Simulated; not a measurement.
ZnS under load (space group I-4m2), the program with PBEsol with spin-orbit coupling, rigid bands. Condition of this run: uniaxial stress zz = 2 GPa (compression positive) (the target of the relaxation). Band gap 2.00 eV, N_c = 1.84e18 cm⁻³ and N_v = 1.21e19 cm⁻³ at 300 K, conductivity masses along z (a = (0.00, 2.72, 2.58) Å; b = (2.72, 0.00, 2.58) Å; c = (2.72, 2.72, 0.00) Å) of 0.179 mₑ (electrons) and 0.449 mₑ (holes). Take k_BT = 0.02585 eV.

**Question.** Find the intrinsic carrier density and the intrinsic Fermi level.

**Answer.** n_i = √(N_c N_v) exp(−E_g/2k_BT) = 4.72e18 × exp(−38.68) = 7.5e1 cm⁻³. The level lies (k_BT/2) ln(N_v/N_c) = 24 meV from mid-gap (positive towards the conduction band). Each 0.1 eV added to the gap lowers n_i by a factor of 6.9.

**Question.** What thermal injection velocity √(2k_BT/πm) limits a ballistic channel along the direction named?

**Answer.** 1.27e7 cm/s for electrons and 8.03e6 cm/s for holes, a ratio of √(m_h/m_e) = 1.58, for dilute carriers.

Rigid bands with the computed gap; masses take one relaxation time for all states.
